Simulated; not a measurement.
Consider a 16-atom cell of (Ga,Si)(P,Si) started in the zinc blende structure, site fractions Ga 0.500, Si 0.500, P 0.500, Si 0.500, short-range order 0.00 among the nearest sites of the same sublattice, on both sublattices (0 is random, a negative value favours unlike neighbours), space group R3m at the end, an ordered arrangement that its symmetry holds. Its start:

```
CELL_PARAMETERS angstrom
     -0.00749     5.49014     5.49014
      5.48265     0.00000     5.48265
      5.48265     5.48265     0.00000
ATOMIC_POSITIONS crystal
  Si 0.00122 0.99872 0.99872
  Si 0.00122 0.99872 0.50133
  Si 0.00122 0.50133 0.99872
  Si 0.99803 0.50066 0.50066
  Ga 0.49968 0.00011 0.00011
  Ga 0.50240 0.99993 0.49883
  Ga 0.50240 0.49883 0.99993
  Ga 0.50240 0.49883 0.49883
  Si 0.11834 0.12722 0.12722
  P  0.11357 0.12687 0.62978
  P  0.11357 0.62978 0.12687
  P  0.11357 0.62978 0.62978
  Si 0.63228 0.12181 0.12181
  Si 0.63228 0.12181 0.62409
  Si 0.63228 0.62409 0.12181
  P  0.63552 0.62149 0.62149
```

The mixing enthalpy is taken against the end members in the zinc blende type, relaxed in the same cell and mesh.

Method: PBE (plane waves to 420 eV, PAW). Spin–orbit coupling is left out; PBE gaps are too small against experiment. Its k-point mesh 4×4×4, Fermi–Dirac width 0.01 eV.

| end member | weight | volume per atom (Å³) | PBE gap (eV) |
|---|---|---|---|
| GaP | 0.500 | 20.88 | 1.57 |
| Si | 0.500 | 20.46 | 0.61 |

Task: Predict the alloy's volume, bond lengths, mixing enthalpy and gap.

Result: 
```
Item                                                                                              Result
----------------------------------------------------------  --------------------------------------------
volume per atom                                                                                 20.81 Å³
P–Si bonds (within 1.22 times the sum of covalent radii)    2.394 Å on average, from 2.301 to 2.433 (10)
Ga–Si bonds (within 1.22 times the sum of covalent radii)   2.354 Å on average, from 2.333 to 2.365 (10)
Si–Si bonds (within 1.22 times the sum of covalent radii)    2.359 Å on average, from 2.313 to 2.404 (6)
Ga–P bonds (within 1.22 times the sum of covalent radii)     2.442 Å on average, from 2.389 to 2.494 (6)
mixing enthalpy per site of the first mixed sublattice                                           408 meV
departure of the mean lattice parameter from Vegard's line                                        +0.2 %
PBE gap over the mesh and listed points off it                                       closed or nearly so
```
